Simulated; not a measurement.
We consider NbAgN2 (model structure, from the TaCuN2 type, R-3m, No. 166), described by PBE0 form with 20 % exact exchange (PAW).

Numerical settings: plane-wave cutoff 460 eV, 10×10×10 k mesh, Fermi–Dirac smearing 0.01 eV, no spin polarisation, scalar-relativistic PAW data made under PBE.

Cell (relaxed with PBEsol):

```cif
data_Ag3N6Nb3
_chemical_formula_sum 'Nb3 Ag3 N6'
_space_group_name_H-M_alt 'R-3m :H'
_space_group_IT_number 166
_space_group_name_Hall '-R 3 2"'
_cell_length_a 3.12088
_cell_length_b 3.12088
_cell_length_c 18.68828
_cell_angle_alpha 90.000
_cell_angle_beta 90.000
_cell_angle_gamma 120.000
loop_
_atom_site_label
_atom_site_type_symbol
_atom_site_symmetry_multiplicity
_atom_site_Wyckoff_symbol
_atom_site_fract_x
_atom_site_fract_y
_atom_site_fract_z
_atom_site_occupancy
Nb1 Nb 3 b 0.00000 0.00000 0.50000 1
Ag1 Ag 3 a 0.00000 0.00000 0.00000 1
N1 N 6 c 0.00000 0.00000 0.11012 1
```
(The calculation used a cell of 4 atoms; values per cell refer to that cell.)

Question: Predict the band gap, smallest direct gap on the k points sampled and Γ–Γ gap.

Answer: 
- band gap = 1.87 eV
- smallest direct gap on the k points sampled = 1.96 eV
- Γ–Γ gap = 2.87 eV

Note: the cell keeps the symmetry of its start, so it can be a saddle point; cell and atoms aren't relaxed at this level (largest force 0.45 eV/Å, pressure 3.0 GPa).

Spin–orbit coupling is not included.

Static lattice: no zero-point or thermal effects.

It cost around 21 core-minutes (rough) of CPU time.

A model structure was made by putting elements into a prototype or built by hand; it is no filed structure, need not be a known phase, and can be a saddle point held by its symmetry.
